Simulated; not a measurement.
Start from P in the black-P type structure (space group Cmce, No. 64; a = 3.322 Å, b = 10.195 Å, c = 4.163 Å; layered, stacked along the Cartesian y axis).

Method: PBE-D3(BJ) (plane waves to 420 eV, PAW, spin-orbit coupling left out).

For the base:

- In-plane lattice parameter a = 3.322 Å
- Shortest interatomic distance = 2.227 Å

Now apply this change: a free-standing slab of 4 layers (16 atoms, 4 a layer) is cut normal to the stacking axis, with 15 Å of vacuum and the in-plane cell relaxed.

Task: What happens to the in-plane lattice parameter a?

Result: The in-plane lattice parameter a falls by 0.009 Å, from 3.322 Å to 3.313 Å.

Task: What does the calculation give for the excess energy per area of both faces after the change?

Result: The excess energy per area of both faces (slab less bulk energy over the cell's area: twice a surface energy) comes out as 0.7 J/m² (uncertain by up to 0.2 J/m²).

Task: What happens to the thickness between the outermost nuclei?

Result: The thickness between the outermost nuclei amounts to 17.45 Å.

Task: What does the calculation give for the shortest interatomic distance after the change?

Result: The shortest interatomic distance decreases by 0.0068 Å (2.227 Å → 2.221 Å).

Slab and bulk use different k-meshes, which limits the precision of the excess energy. No phonon test of stability was made.

The program is a code for electronic structure.
